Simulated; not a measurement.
Base system: ZrO₂ (space group Pca2_1, No. 29; a = 5.257 Å, b = 5.050 Å, c = 5.071 Å). Axes: x, y, z lie along a, b, c of the conventional cell.

Computed with PBEsol, PAW, 420 eV (scalar-relativistic without spin-orbit coupling), earlier PAW set.

Perturbation: every lattice vector is shortened by 2.96 %; the atoms relax in the strained cell.

Predict the stress tensor and what it implies for the stiffness.

Stress of the strained cell less that of the base (GPa, compression positive):
```
  23.86    0.00    0.00
   0.00   21.95    0.00
   0.00    0.00   18.40
```

Then B = −ΔP/(ΔV/V₀) with ΔV/V₀ = -0.0862 gives secant stiffness values (nonlinear terms included at this strain): B (at held cell shape, above the free-shape value) ≈ 248 GPa.

As a check, the harmonic strain energy −½ V₀ Δσ:ε is 67 meV/atom; the computed energy rise is 62 meV/atom.

No phonon test of stability was made. This is not the structure that ZrO2 has at room temperature and ambient pressure.
